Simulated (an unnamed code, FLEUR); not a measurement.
An unnamed-code input for a self-consistent single point of Sc3SnB (Pm-3m, 5 atoms in the cell) (DFT, LDA (PW92), plane waves, PAW files made with PBE):

Unnamed-code input:
```yaml
crystal:
  lattice:
    - [4.57092500, 0.00000000, 0.00000000]
    - [0.00000000, 4.57092500, 0.00000000]
    - [0.00000000, 0.00000000, 4.57092500]
  atoms:
    - { symbol: Sc, position: [0.50000000, 0.00000000, 0.50000000] }
    - { symbol: Sc, position: [0.00000000, 0.50000000, 0.50000000] }
    - { symbol: Sc, position: [0.50000000, 0.50000000, 0.00000000] }
    - { symbol: Sn, position: [0.00000000, 0.00000000, 0.00000000] }
    - { symbol: B, position: [0.50000000, 0.50000000, 0.50000000] }
kpoints:
  mp_grid: { grid: [6, 6, 6] }
hamiltonian:
  xc: lda
  pseudopotentials: { paw: { folder: ./paw }, kind: paw }
scf:
  occupations: { method: fermi_dirac, width: 0.1 }
output:
  forces: true
  eigenvalues: true
  stress: true
```

Q: Translate this input to FLEUR.

A: This is the input that was run; spellings and numerical settings could be chosen otherwise.

Input of the input generator:

```
Sc3SnB FLAPW
&input film=f /
1.0000000000 0.0000000000 0.0000000000
0.0000000000 1.0000000000 0.0000000000
0.0000000000 0.0000000000 1.0000000000
8.6377963862
1.0 1.0 1.0

5
21 0.5000000000 0.0000000000 0.5000000000
21 0.0000000000 0.5000000000 0.5000000000
21 0.5000000000 0.5000000000 0.0000000000
50 0.0000000000 0.0000000000 0.0000000000
5 0.5000000000 0.5000000000 0.5000000000

&comp jspins=1 /
&exco xctyp='pz' /
&kpt div1=6 div2=6 div3=6 gamma=t /
&end /
```

```xml
<?xml version="1.0" encoding="UTF-8" standalone="no"?>
<fleurInput fleurInputVersion="0.39">
   <comment>
      Sc3SnB FLAPW                                                                                        
   </comment>
   <calculationSetup>
      <cutoffs Kmax="4.1" Gmax="16.4" GmaxXC="16.4" numbands="0"/>
      <scfLoop itmax="80" minDistance="0.00001" maxIterBroyd="99" imix="Anderson" alpha="0.05" precondParam="0.0" spinf="2.0"/>
      <coreElectrons ctail="T" frcor="F" kcrel="0" coretail_lmax="0"/>
      <xcFunctional name="pz" relativisticCorrections="F"/>
      <magnetism jspins="1"/>
      <soc l_soc="F" theta="0.0" phi="0.0" spav="F"/>
      <expertModes spex="0" secvar="F"/>
      <geometryOptimization l_f="T" forcealpha="1.0" forcemix="BFGS" epsdisp="0.00001" epsforce="0.00001"/>
      <ldaU l_linMix="F" mixParam="0.05" spinf="1.0"/>
   </calculationSetup>
   <cell>
      <bzIntegration valenceElectrons="50.0" mode="hist" fermiSmearingEnergy="0.00367493">
         <kPointListSelection listName="default-1"/>
         <!-- k-points included here -->
         <xi:include xmlns:xi="http://www.w3.org/2001/XInclude" href="kpts.xml"> </xi:include>
      </bzIntegration>
      <!-- symmetry operations included here -->
      <xi:include xmlns:xi="http://www.w3.org/2001/XInclude" href="sym.xml"> </xi:include>
      <bulkLattice scale="1.0">
         <bravaisMatrix>
            <row-1>    8.6377963861999998     0.0000000000000000     0.0000000000000000</row-1>
            <row-2>    0.0000000000000000     8.6377963861999998     0.0000000000000000</row-2>
            <row-3>    0.0000000000000000     0.0000000000000000     8.6377963861999998</row-3>
         </bravaisMatrix>
      </bulkLattice>
   </cell>
   <atomSpecies>
      <species name="Scandium (Sc)" element="Sc" atomicNumber="21">
         <mtSphere radius="2.58" gridPoints="909" logIncrement="0.013"/>
         <atomicCutoffs lmax="10" lnonsphr="8"/>
         <electronConfig flipSpins="F">
            <coreConfig>(1s1/2) (2s1/2) (2p1/2) (2p3/2)</coreConfig>
            <valenceConfig>(3s1/2) (3p1/2) (3p3/2) (4s1/2) (3d3/2) (3d5/2)</valenceConfig>
            <stateOccupation state="(3d3/2)" spinUp="0.2" spinDown="0.2"/>
            <stateOccupation state="(3d5/2)" spinUp="0.3" spinDown="0.3"/>
         </electronConfig>
         <energyParameters s="4" p="4" d="3" f="4"/>
         <lo type="SCLO" l="0" n="3" eDeriv="0"/>
         <lo type="SCLO" l="1" n="3" eDeriv="0"/>
      </species>
      <species name="Tin (Sn)" element="Sn" atomicNumber="50">
         <mtSphere radius="2.63" gridPoints="925" logIncrement="0.014"/>
         <atomicCutoffs lmax="10" lnonsphr="8"/>
         <electronConfig flipSpins="F">
            <coreConfig>(1s1/2) (2s1/2) (2p1/2) (2p3/2) (3s1/2) (3p1/2) (3p3/2) (4s1/2) (3d3/2) (3d5/2) (4p1/2) (4p3/2)</coreConfig>
            <valenceConfig>(5s1/2) (4d3/2) (4d5/2) (5p1/2) (5p3/2)</valenceConfig>
            <stateOccupation state="(5p1/2)" spinUp="0.3333333333333" spinDown="0.3333333333333"/>
            <stateOccupation state="(5p3/2)" spinUp="0.6666666666667" spinDown="0.6666666666667"/>
         </electronConfig>
         <energyParameters s="5" p="5" d="5" f="4"/>
         <lo type="SCLO" l="2" n="4" eDeriv="0"/>
      </species>
      <species name="Boron (B)" element="B" atomicNumber="5">
         <mtSphere radius="1.45" gridPoints="513" logIncrement="0.02"/>
         <atomicCutoffs lmax="6" lnonsphr="4"/>
         <electronConfig flipSpins="F">
            <coreConfig>(1s1/2)</coreConfig>
            <valenceConfig>(2s1/2) (2p1/2) (2p3/2)</valenceConfig>
            <stateOccupation state="(2p1/2)" spinUp="0.1666666666667" spinDown="0.1666666666667"/>
            <stateOccupation state="(2p3/2)" spinUp="0.3333333333333" spinDown="0.3333333333333"/>
         </electronConfig>
         <energyParameters s="2" p="2" d="3" f="4"/>
      </species>
   </atomSpecies>
   <atomGroups>
      <atomGroup species="Scandium (Sc)">
         <relPos label="                   1">1.000/2.000 .0000000000 1.000/2.000</relPos>
         <relPos label="                   2">.0000000000 1.000/2.000 1.000/2.000</relPos>
         <relPos label="                   3">1.000/2.000 1.000/2.000 .0000000000</relPos>
         <force calculate="T" relaxXYZ="TTT"/>
      </atomGroup>
      <atomGroup species="Tin (Sn)">
         <relPos label="                   4">.0000000000 .0000000000 .0000000000</relPos>
         <force calculate="T" relaxXYZ="TTT"/>
      </atomGroup>
      <atomGroup species="Boron (B)">
         <relPos label="                   5">1.000/2.000 1.000/2.000 1.000/2.000</relPos>
         <force calculate="T" relaxXYZ="TTT"/>
      </atomGroup>
   </atomGroups>
   <output dos="F" band="F" slice="F">
      <checks vchk="F" cdinf="F"/>
      <bandDOS minEnergy="-.5*Htr" maxEnergy="0.5*Htr" sigma="0.015" storeEVData="T"/>
      <vacuumDOS vacdos="F" integ="F" star="F" nstars="0" locx1="0.0" locy1="0.0" locx2="0.0" locy2="0.0" nstm="0" tworkf="0.0"/>
      <unfoldingBand unfoldBand="F" supercellX="1" supercellY="1" supercellZ="1"/>
      <plotting iplot="0" polar="F">
         <plot TwoD="T" vec1="  1.0  0.0  0.0" vec2="  0.0  1.0  0.0" vec3="  0.0  0.0  1.0" zero="  0.0  0.0  0.0" file="plot"/>
      </plotting>
      <chargeDensitySlicing numkpt="0" minEigenval="0.0" maxEigenval="0.0" nnne="0" pallst="F"/>
      <specialOutput eonly="F"/>
      <magneticCircularDichroism mcd="F" energyLo="-10.0" energyUp="0.0"/>
   </output>
  <!-- We include the file relax.xml here to enable relaxations (see documentation) -->
  <xi:include xmlns:xi="http://www.w3.org/2001/XInclude" href="relax.xml"> <xi:fallback/> </xi:include>
</fleurInput>
```

Basis settings and potentials, where a program has them, do not carry over. This input uses DFT, LDA (Perdew-Zunger), all-electron FLAPW (FLEUR), scalar-relativistic valence. LDA parametrisations can differ slightly between programs.

The starting cell comes from a database of computed structures (which also holds hypothetical and non-ambient phases and stackings), without a prior relaxation at this level. Its lattice was rescaled by a random factor within 2.5 % of one. For this run, on top of that: lattice scaled by 0.98.
